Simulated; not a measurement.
## S on the (10-10) surface of alpha quartz (every outer O closed by H; a constructed slab, bottom: O), one in a cell of 28 Å², started at the site 'over H at depth 0.9 Å'

Host crystal: alpha quartz, with a band gap (PBE, scalar-relativistic without spin-orbit coupling).

These are PBE (plane waves to 420 eV, PAW) values and carry that method's errors.

Slab: 28 atoms, 12.2 Å thick at the start with caps and adatoms under the adsorbate (thin: gaps and levels are the slab's own); k 4x4x1, smearing 0.01 eV, dipole-corrected; 13 atoms held, the rest relaxed; no symmetry held; spin-polarised, no spin-orbit, no U, no dispersion correction. The starting moment vanished. At the end it is bonded to O. In PBE it is, or lies within 0.03 eV of, the lowest of the starts that converged.

The energy of the end state, in which the adsorbate paired with a surface O atom, against ⅛ S8(g) comes out as 2.73 eV and the gap of the slab on its k-mesh is 1.88 eV. The highest filled level below the top vacuum level comes out as 6.09 eV and the change of the step from the bottom to the top vacuum level, against the clean slab comes out as 2.57 eV. The energy released by relaxation is 2.72 eV. The height of the binding atom over the mean of the host atoms within 0.3 Å of the top one is 0.709 bohr and the magnetic moment of the cell is 0.00 μB. The largest move of a host atom comes out as 1.27 Å and the caution comes out as the clean host was not checked against rearrangement in a larger or rattled cell. That largest move is the H of a surface OH group swinging round, which the energy includes; the Si and O atoms move much less. In the relaxation the adsorbate left its starting site by 1.7 Å and the cost is very roughly 30 core-minutes.

A negative adsorption energy means that the adsorbate is more stable on the surface than in its reference.
